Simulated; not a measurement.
**Band gap of ZnS (P6₃mc, No. 186, 12 atoms in the cell; start COD 9013162; 6H polytype) at several levels of theory**

No measured value is used here.

| level (code) | value (eV) |
|---|---|
| PBE | 2.16 (direct) |
| PBEsol | [?] |
| r²SCAN | 2.72 (direct) |
| HSE06 | 3.39 (direct) |
| PBE0 | [?] |
| r²SCAN0 | 4.40 (direct) |

Fill in the missing entries.


- PBEsol, value (eV): 2.02 (direct)
- PBE0, value (eV): 4.05 (direct)

Computed values are for a static lattice.  Values are at the measured cell. Cutoffs and k meshes differ between the levels. The program's density-functional and Hartree–Fock values are scalar-relativistic unless marked +SOC, with PAW data made under PBE.
